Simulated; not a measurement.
The parent structure is Cu in the fcc (Cu type) structure (space group Fm-3m, No. 225; a = 3.630 Å; relaxed with 0.1 eV smearing). Axes: x, y, z lie along the cube axes.

The values are results of PBE, PAW, 420 eV (no spin-orbit coupling), not measurements.

Before the change:

The pressure comes out as 0.0 GPa.

Perturbation: strain tensor (xx, yy, zz, yz, xz, xy) = (+1.39, −0.48, −1.19, +1.27, +0.79, +0.69) %; the atoms relax in the strained cell.

Estimate the effect on the pressure.

The pressure (mean of the normal stresses, compression positive) goes from zero to 0.6 GPa.

Stability against distortions was not tested. All final runs are without spin polarisation.
